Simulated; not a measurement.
The reference is KI in the rock salt structure (space group Fm-3m, No. 225; a = 7.1813 Å). Axes: x, y, z lie along the cube axes.

Level of theory: PBE (PAW, no spin-orbit coupling).

Base values:

| Property | Result |
|---|---|
| Band gap | 3.86 eV |
| Valence-band top at Γ | 0.00, 0.00, 0.00 eV |

Perturbation: a free-standing slab of 4 layers (8 atoms, 2 a layer) is cut normal to the z axis, with 15 Å of vacuum and the in-plane cell held at bulk.

Estimate the effect on the band gap.

The band gap grows by 0.058 eV (3.86 eV → 3.91 eV).

What does the calculation give for the valence-band top at Γ after the change?

The valence-band top at Γ (three highest levels, from the VBM) goes from 0.00, 0.00, 0.00 eV to 0.00, 0.00, -0.04 eV.

What happens to the change of the spacing d23 from its bulk value of 3.591 Å?

The change of the spacing d23 from its bulk value of 3.591 Å is +0.3 %.

Predict the new excess energy per area of both faces.

The excess energy per area of both faces (slab less bulk energy over the cell's area: twice a surface energy) comes out as 0.17 J/m².

The excess energy carries the mismatch between the slab's and the bulk's meshes. With I present, leaving out spin-orbit coupling can change the band edges. Stability against distortions was not tested.
